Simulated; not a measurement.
Parameter sweep on Nb₅Sb₄ (I4/m, 9 atoms in the cell)

```xyz
9
Lattice="-5.2187 5.2187 1.6968 5.2187 -5.2187 1.6968 5.2187 5.2187 -1.6968" Properties=species:S:1:pos:R:3 pbc="T T T"
Nb     6.8433     0.4821     0.0000
Nb    -1.6246     4.7366     1.6968
Nb     4.7366     1.6246     1.6968
Nb     0.4821     3.5941     0.0000
Nb     0.0000     0.0000     0.0000
Sb     3.3629     3.8063     0.0000
Sb     1.8558     1.4124     1.6968
Sb     6.6311     3.3629     0.0000
Sb    -1.4124     1.8558     1.6968
```

Base run A: PBEsol, default PAW files made with PBE, self-consistent single point.

Its settings: kpoints.mp_grid.grid = 5 5 5; hamiltonian.xc = pbesol; hamiltonian.pseudopotentials = {kind: paw} (the program's default PAW files); scf.occupations.method = methfessel_paxton; scf.occupations.width = 0.1 eV.

The starting cell comes from a database of computed structures (which also holds hypothetical and non-ambient phases and stackings), without a prior relaxation at this level. Spin polarisation is off. In the base run, with a pressure of about -6 GPa the cell is away from its equilibrium volume at this level. The program's pressure includes its estimate of the finite-basis (Pulay) stress. Without a gap this mesh is coarse (it stands for a supercell whose shortest vector is 17 Å).

ΔF is the free energy per atom less that of run A. 

None of these runs is a converged reference: the differences between meshes and shifts are k-point sampling errors. The shift along one axis only (run I) also lowers the symmetry of the mesh, hence its larger number of k-points.

```csv
run,"kpoints.mp_grid.grid, kpoints.mp_grid.shift",ΔF (meV/atom),pressure (GPa),largest force (eV/Å),k-points
A,"5 5 5, default",0.00,-5.81,0.142,21
B,"2 2 2, default",72.7,-5.64,0.568,4
C,"2 2 2, 0.5 0.5 0.5",60.4,-5.28,0.316,3
D,"3 3 3, default",4.0,-5.40,0.201,6
E,"3 3 3, 0.5 0.5 0.5",9.4,-5.39,0.365,6
F,"4 4 4, default",9.1,-5.75,0.300,14
G,"4 4 4, 0.5 0.5 0.5",6.1,-5.82,0.268,12
H,"5 5 5, 0.5 0.5 0.5",0.71,-5.82,0.137,21
I,"5 5 5, 0 0 0.5",-0.44,-5.80,0.186,39
```

Run H against A: The free energy is nearly the same (within 1 meV/atom), the pressure hardly changes (-5.81 to -5.82 GPa) and the largest force goes from 0.142 to 0.137 eV/Å.

Run E against A: The free energy goes up by 9.4 meV/atom, the pressure goes from -5.81 to -5.39 GPa and the largest force goes from 0.142 to 0.365 eV/Å.

Run G against A: The free energy goes up by 6.1 meV/atom, the pressure hardly changes (-5.81 to -5.82 GPa) and the largest force goes from 0.142 to 0.268 eV/Å.

Keys are those of the program.
